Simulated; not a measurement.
The parent structure is PbSe in the rock salt structure (space group Fm-3m, No. 225; a = 6.102 Å). Axes: x, y, z lie along the cube axes.

Method: PBEsol (plane waves to 420 eV, PAW, no SOC).

Perturbation: the cell is scaled by 1.0150 in all directions; the atoms relax in the strained cell.

**Question.** Predict the stress tensor and what it implies for the stiffness.

**Answer.** Stress of the strained cell less that of the base (GPa, compression positive):
```
  -2.16    0.00    0.00
   0.00   -2.16    0.00
   0.00    0.00   -2.16
```

Then B = −ΔP/(ΔV/V₀) with ΔV/V₀ = 0.0457 gives secant stiffness values (nonlinear terms included at this strain): B ≈ 47 GPa.

As a check, the harmonic strain energy −½ V₀ Δσ:ε is 8.6 meV/atom; the computed energy rise is 9.1 meV/atom.

No phonon test of stability was made.

The program is a quantum-chemistry and plane-wave code.
